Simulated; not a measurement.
## What B → Be does to MgB2

The parent structure is MgB2 (space group P6/mmm, No. 191; a = 3.0632 Å, c = 3.4998 Å).

The change: every B is replaced by Be; the structure is relaxed again.

Calculations: Kohn–Sham DFT with the PBEsol functional, run with PAW and 420 eV plane waves, no spin-orbit coupling. k-mesh 14×14×17 (Γ-centred); smearing 0.05 eV (Fermi–Dirac), for the changed cell.

```tsv
quantity	base	changed	shift
volume per atom	9.48 Å³	12.52 Å³	+3.04 Å³
density	2.68 g/cm³	1.87 g/cm³	-0.81 g/cm³
lattice parameter a	3.063 Å	3.934 Å	+0.8703 Å
c/a ratio	1.143	0.713	-0.430
space group	P6/mmm (No. 191)	P6/mmm (No. 191)	–
shortest interatomic distance	1.769 Å	2.271 Å	+0.502 Å
band gap	zero	zero	–
```

Final structure:

```
CELL_PARAMETERS angstrom
      3.93352     0.00000     0.00000
     -1.96676     3.40653     0.00000
      0.00000     0.00000     2.80385
ATOMIC_POSITIONS crystal
  Mg 0.00000 0.00000 0.00000
  Be 0.66667 0.33333 0.50000
  Be 0.33333 0.66667 0.50000
```

Whether these cells are dynamically stable was not tested. As relaxed here, MgBe2 is a hypothetical phase, not in the database extracts checked. All final runs are without spin polarisation. MgBe2 changed shape or symmetry markedly on relaxing and may have left the parent's structure type.
